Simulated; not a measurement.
# Zr-slab (2×2) on MoTe2 (√3×√3), started at parallel, shifted by (1/3,2/3) (MoTe2 trigonal-prismatic (1H); layers strained to one cell); relaxed from a spacing of 2.9 Å in a fixed cell, with the upper two Zr layers held in plane, so that sliding to another registry was not tested; another start can end elsewhere

Level of theory: PBE+D3(BJ) (plane waves to 420 eV, PAW). Scalar-relativistic, without spin–orbit coupling; the runs are not spin-polarised; with elements this heavy it can move edges by tenths of an eV. Its k-point mesh 6×6×1, Fermi–Dirac width 0.05 eV. A dipole correction is on.

- gap between facing atomic planes: 2.57 Å
- step of the vacuum level across the stack (top less bottom): +0.17 eV
- in-plane strain of Zr-slab against the same thin slab relaxed alone: -3.7 %
- interaction energy of the frozen layers: -126.2 meV/Å²
- interaction energy without the D3 term at this geometry: -65.6 meV/Å²
- work functions of the lower and upper faces: 4.09 and 4.27 eV
- estimate of the barrier from a rigid shift of the sheet's edges: withheld, since binding this strong or this close can mix the sheet's bands with the metal's
- work function of the free Zr-slab face: 4.17 eV
- electron barrier by the Schottky–Mott rule, from the layers frozen as in the stack: 0.56 eV

```
CELL_PARAMETERS angstrom
      6.06843     0.00000     0.00000
     -3.03422     5.25542     0.00000
      0.00000     0.00000    32.20000
ATOMIC_POSITIONS crystal
  Te 0.33374 0.99835 0.27799
  Te 0.66462 0.66626 0.27799
  Te 0.00165 0.33538 0.27799
  Mo 0.33295 0.32935 0.33421
  Mo 0.67065 0.00360 0.33421
  Mo 0.99640 0.66705 0.33421
  Te 0.33341 0.99542 0.39195
  Te 0.66202 0.66659 0.39195
  Te 0.00458 0.33798 0.39195
  Zr 0.33333 0.66667 0.47187
  Zr 0.33195 0.16493 0.47673
  Zr 0.83298 0.66805 0.47673
  Zr 0.83507 0.16702 0.47673
  Zr 0.50527 0.50502 0.55979
  Zr 0.49498 0.00025 0.55979
  Zr 0.99975 0.49473 0.55979
  Zr 0.00000 0.00000 0.56396
  Zr 0.33333 0.66667 0.63973
  Zr 0.33333 0.16667 0.64623
  Zr 0.83333 0.66667 0.64623
  Zr 0.83333 0.16667 0.64623
  Zr 0.50000 0.50000 0.72401
  Zr 0.50000 0.00000 0.72401
  Zr 0.00000 0.50000 0.72401
  Zr 0.00000 0.00000 0.73298
```
